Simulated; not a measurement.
Results of dielectric-dependent PBEsol hybrid (plane waves, PAW) for Ca3P2 (model structure, started from the A-La2O3 type, P-3m1, No. 164, 5 atoms in the cell).

Run with plane-wave cutoff 460 eV, 6×6×4 k mesh (along the axes of the cell as run), Fermi–Dirac smearing 0.01 eV, exact-exchange fraction 0.127 as found, scalar-relativistic PAW data made under PBE.

The cell is the one relaxed with PBEsol. Conventional cell: a = 4.7037 Å, b = 4.7037 Å, c = 6.5802 Å, α = 90.00°, β = 90.00°, γ = 120.00°.

```
CELL_PARAMETERS angstrom
      4.70369     0.00000     0.00000
     -2.35185     4.07352     0.00000
      0.00000     0.00000     6.58015
ATOMIC_POSITIONS crystal
  P  0.33333 0.66667 0.22249
  P  0.66667 0.33333 0.77751
  Ca 0.00000 0.00000 0.00000
  Ca 0.33333 0.66667 0.67123
  Ca 0.66667 0.33333 0.32877
```

### Question
List the 20 lowest band energies at Γ above −25 eV (eV, relative to the valence band maximum), grouping those that round alike.

### Answer
At Γ: -22.74, -22.65 (×2), -22.40, -22.36 (×2), -22.27 (×2), -22.26, -10.10, -9.08, -3.03, -1.84 (×2), -1.17 (×2), 0.00, 2.35, 2.43 (×2).

Note: the run warned that its exchange threshold was loose for the stress; the relaxation could raise the start's symmetry but not lower it, so the cell can be a saddle point; cell and atoms aren't relaxed at this level (largest force component 0.03 eV/Å).

A model structure was made by putting elements into a prototype or built by hand; it is no filed structure, need not be a known phase, and can be a saddle point held by its symmetry.
